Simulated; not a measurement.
Defect: interstitial H in beta Si3N4, charge state +1. Calculation: PBE, PAW (plane waves to 420 eV).

224-site cell at the relaxed PBE lattice, the Γ point alone, smearing 0.01 eV, spin-restricted, no finite-size correction. Static, classical nuclei. The charge state is imposed; whether it is stable for some Fermi level was not computed. Sites that were not tried may lie lower. The start lies 0.32 eV above the lowest site run (PBE).

Barriers: single points on a 2×2×2 k-point mesh shifted by half a step along c at the bands' geometries.

Relaxed starting cell (atoms counted from 1):

```xyz
225
Lattice="15.3274 0.0000 0.0000 -7.6637 13.2739 0.0000 0.0000 0.0000 11.7064" Properties=species:S:1:pos:R:3 pbc="T T T"
Si     2.4325     1.1501     2.1942
Si     2.4394     1.1615     5.1217
Si     2.4395     1.1616     8.0465
Si     2.4326     1.1504    10.9741
Si    -1.3915     7.8006     2.1971
Si    -1.3911     7.8002     5.1220
Si    -1.3912     7.8002     8.0462
Si    -1.3915     7.8006    10.9713
Si    10.1072     1.1519     2.1956
Si    10.1077     1.1558     5.1211
Si    10.1077     1.1558     8.0471
Si    10.1072     1.1520    10.9728
Si     6.2771     7.7969     2.1958
Si     6.2771     7.7996     5.1230
Si     6.2771     7.7997     8.0452
Si     6.2772     7.7971    10.9722
Si     0.1973     2.6676     0.7310
Si     0.2128     2.6973     3.6597
Si     0.2134     2.6954     6.5840
Si     0.2128     2.6972     9.5085
Si    -3.6194     9.3286     0.7310
Si    -3.6181     9.3290     3.6578
Si    -3.6175     9.3313     6.5841
Si    -3.6180     9.3290     9.5105
Si     7.8902     2.6840     0.7310
Si     7.8820     2.6900     3.6585
Si     7.8809     2.6908     6.5841
Si     7.8821     2.6901     9.5098
Si     4.0527     9.3316     0.7309
Si     4.0512     9.3290     3.6589
Si     4.0493     9.3301     6.5841
Si     4.0512     9.3291     9.5093
Si     5.4493     1.5214     2.1921
Si     5.4385     1.5299     5.1219
Si     5.4386     1.5301     8.0464
Si     5.4494     1.5218    10.9764
Si     1.6022     8.1923     2.1984
Si     1.6049     8.1749     5.1228
Si     1.6050     8.1750     8.0454
Si     1.6021     8.1923    10.9697
Si    13.0970     1.5203     2.1983
Si    13.1037     1.5264     5.1213
Si    13.1036     1.5264     8.0470
Si    13.0970     1.5202    10.9701
Si     9.2713     8.1668     2.1946
Si     9.2715     8.1671     5.1214
Si     9.2715     8.1672     8.0468
Si     9.2713     8.1668    10.9737
Si     1.2496     5.5369     0.7309
Si     1.3809     5.4790     3.6656
Si     1.3856     5.4779     6.5840
Si     1.3808     5.4792     9.5025
Si    -2.4446    12.1071     0.7309
Si    -2.4425    12.1087     3.6600
Si    -2.4411    12.1102     6.5842
Si    -2.4425    12.1089     9.5084
Si     9.0700     5.4738     0.7309
Si     9.0612     5.4727     3.6586
Si     9.0594     5.4720     6.5841
Si     9.0614     5.4728     9.5097
Si     5.2241    12.1053     0.7310
Si     5.2245    12.1050     3.6592
Si     5.2253    12.1076     6.5842
Si     5.2245    12.1050     9.5091
Si    -1.6340     5.1000     0.7309
Si    -1.6101     5.1059     3.6601
Si    -1.6068     5.1047     6.5841
Si    -1.6100     5.1059     9.5080
Si    -5.4397    11.7308     0.7309
Si    -5.4377    11.7354     3.6580
Si    -5.4366    11.7394     6.5842
Si    -5.4377    11.7355     9.5103
Si     6.0945     5.0939     0.7308
Si     6.0743     5.1086     3.6694
Si     6.0668     5.1044     6.5842
Si     6.0746     5.1087     9.4987
Si     2.2284    11.7361     0.7310
Si     2.2293    11.7354     3.6588
Si     2.2293    11.7369     6.5841
Si     2.2293    11.7354     9.5095
Si     3.6625     3.9118     2.2685
Si     3.6225     3.9415     5.1352
Si     3.6226     3.9417     8.0332
Si     3.6630     3.9125    10.8997
Si    -0.2155    10.5851     2.1947
Si    -0.2132    10.5801     5.1215
Si    -0.2133    10.5802     8.0468
Si    -0.2155    10.5852    10.9737
Si    11.2780     3.9310     2.1970
Si    11.2825     3.9352     5.1219
Si    11.2826     3.9352     8.0463
Si    11.2780     3.9310    10.9711
Si     7.4488    10.5740     2.1946
Si     7.4510    10.5761     5.1215
Si     7.4510    10.5761     8.0468
Si     7.4489    10.5741    10.9737
N      3.8281     2.2085     2.1749
N      3.8320     2.2140     5.1151
N      3.8321     2.2142     8.0533
N      3.8280     2.2091    10.9942
N     -0.0035     8.8535     2.1919
N      0.0000     8.8494     5.1192
N      0.0000     8.8494     8.0490
N     -0.0036     8.8536    10.9763
N     11.4970     2.2042     2.1946
N     11.4995     2.2069     5.1193
N     11.4995     2.2069     8.0489
N     11.4970     2.2042    10.9737
N      7.6656     8.8439     2.1919
N      7.6671     8.8468     5.1205
N      7.6671     8.8469     8.0478
N      7.6656     8.8439    10.9763
N     -0.0195     4.4010     0.7306
N     -0.0011     4.4265     3.6510
N     -0.0003     4.4251     6.5838
N     -0.0012     4.4265     9.5165
N     -3.8332    11.0586     0.7310
N     -3.8319    11.0597     3.6556
N     -3.8315    11.0616     6.5841
N     -3.8319    11.0597     9.5128
N      7.6814     4.4149     0.7309
N      7.6686     4.4206     3.6562
N      7.6671     4.4210     6.5842
N      7.6688     4.4206     9.5121
N      3.8328    11.0564     0.7310
N      3.8337    11.0557     3.6572
N      3.8342    11.0582     6.5842
N      3.8337    11.0558     9.5112
N      1.0451     2.2179     2.1877
N      1.0306     2.1971     5.1191
N      1.0306     2.1972     8.0491
N      1.0450     2.2179    10.9805
N     -2.8062     8.8214     2.1923
N     -2.8045     8.8267     5.1203
N     -2.8044     8.8268     8.0479
N     -2.8063     8.8214    10.9761
N      8.6924     2.1813     2.1958
N      8.6906     2.1835     5.1205
N      8.6906     2.1835     8.0478
N      8.6923     2.1813    10.9725
N      4.8587     8.8174     2.1937
N      4.8601     8.8217     5.1212
N      4.8600     8.8216     8.0471
N      4.8588     8.8175    10.9745
N      6.2821     1.9876     0.7311
N      6.2760     1.9876     3.6549
N      6.2788     1.9856     6.5841
N      6.2759     1.9878     9.5134
N      2.4548     8.6101     0.7308
N      2.4515     8.6171     3.6579
N      2.4504     8.6195     6.5841
N      2.4515     8.6173     9.5103
N     13.9413     1.9654     0.7311
N     13.9504     1.9775     3.6543
N     13.9480     1.9801     6.5842
N     13.9505     1.9775     9.5141
N     10.1122     8.6188     0.7310
N     10.1130     8.6189     3.6571
N     10.1140     8.6193     6.5841
N     10.1130     8.6190     9.5111
N      1.4110     6.4404     2.1962
N      1.4228     6.4328     5.1209
N      1.4231     6.4328     8.0471
N      1.4103     6.4405    10.9719
N     -2.4163    13.0664     2.1938
N     -2.4128    13.0681     5.1205
N     -2.4128    13.0682     8.0478
N     -2.4165    13.0667    10.9745
N      9.0892     6.4266     2.1937
N      9.0888     6.4274     5.1207
N      9.0889     6.4274     8.0475
N      9.0894     6.4266    10.9745
N      5.2541    13.0594     2.1951
N      5.2571    13.0632     5.1204
N      5.2571    13.0632     8.0479
N      5.2541    13.0594    10.9732
N      2.9030     4.6349     0.7309
N      2.8056     4.4511     3.6657
N      2.8032     4.4507     6.5841
N      2.8057     4.4516     9.5028
N     -1.0266    11.0886     0.7309
N     -1.0261    11.0864     3.6578
N     -1.0259    11.0849     6.5842
N     -1.0262    11.0864     9.5106
N     10.4744     4.4382     0.7308
N     10.4696     4.4390     3.6583
N     10.4705     4.4401     6.5841
N     10.4696     4.4389     9.5099
N      6.6366    11.0764     0.7310
N      6.6375    11.0766     3.6576
N      6.6384    11.0789     6.5842
N      6.6376    11.0767     9.5107
N      2.4026     0.2026     0.7309
N      2.4069     0.2062     3.6564
N      2.4098     0.2077     6.5842
N      2.4068     0.2063     9.5119
N     -1.3951     6.8336     0.7310
N     -1.4176     6.8423     3.6572
N     -1.4191     6.8423     6.5842
N     -1.4179     6.8423     9.5111
N     10.0743     0.1999     0.7310
N     10.0759     0.1996     3.6583
N     10.0762     0.2017     6.5842
N     10.0759     0.1996     9.5100
N      6.2329     6.8326     0.7308
N      6.2457     6.8416     3.6587
N      6.2462     6.8407     6.5842
N      6.2458     6.8417     9.5096
N     -2.4530     4.6494     2.1969
N     -2.4476     4.6501     5.1209
N     -2.4477     4.6501     8.0473
N     -2.4530     4.6493    10.9712
N     -6.2816    11.2876     2.1947
N     -6.2800    11.2906     5.1210
N     -6.2799    11.2905     8.0473
N     -6.2816    11.2875    10.9736
N      5.2240     4.6573     2.1955
N      5.2172     4.6529     5.1217
N      5.2172     4.6529     8.0466
N      5.2248     4.6568    10.9725
N      1.3868    11.2818     2.1942
N      1.3860    11.2843     5.1210
N      1.3860    11.2843     8.0473
N      1.3868    11.2818    10.9742
H      3.4334     5.5288     0.7333
```
Cell charge +1.

End state 1 differs by these moves (Å; atoms that move under 0.08 Å are left out):

```
atom  element     Δx     Δy     Δz
----  -------  -----  -----  -----
49         Si   0.12  -0.06   0.00
73         Si   0.01   0.03   0.07
81         Si  -0.06   0.02  -0.07
84         Si  -0.17  -0.06   0.07
177         N  -0.11  -0.20   0.00
220         N  -0.13   0.17   0.00
225         H   1.16   0.21  -1.47
```

Problem. Predict the forward and backward barriers to end state 1 from PBE, PAW.

Solution. forward 1.32 eV, backward 1.32 eV; at the saddle point atom 225 has neighbours N at 1.38, N at 1.44; Si at 1.81 Å. The program found a first-order saddle point.
